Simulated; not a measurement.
Consider Mg$_{2}$Ge in the anti-fluorite structure (space group Fm-3m, No. 225; a = 6.421 Å).

One thing is altered: cell and atoms relaxed at a pressure of 0.7 GPa.

Levels (PAW): PBE (420 eV, scalar-relativistic without spin-orbit coupling); HSE06 (420 eV, spin-orbit coupling left out); PBE+SOC (420 eV, noncollinear with spin-orbit coupling).

At the geometry relaxed with PBE, these levels gave the following band gaps, in shuffled order: (a) 0.15 eV, (b) 0.09 eV, (c) 0.52 eV.

Match each gap to its level.

(a) PBE; (b) PBE+SOC; (c) HSE06.

Single points use the geometry relaxed with PBE. HSE06 gaps are upper bounds (no full band path). The spin-orbit shifts are approximate. Load acts through the strain it causes; cell and atoms are relaxed under it. No phonon test of stability was made. A zero or small gap of Mg2Ge can be the functional's error rather than a property of the material.
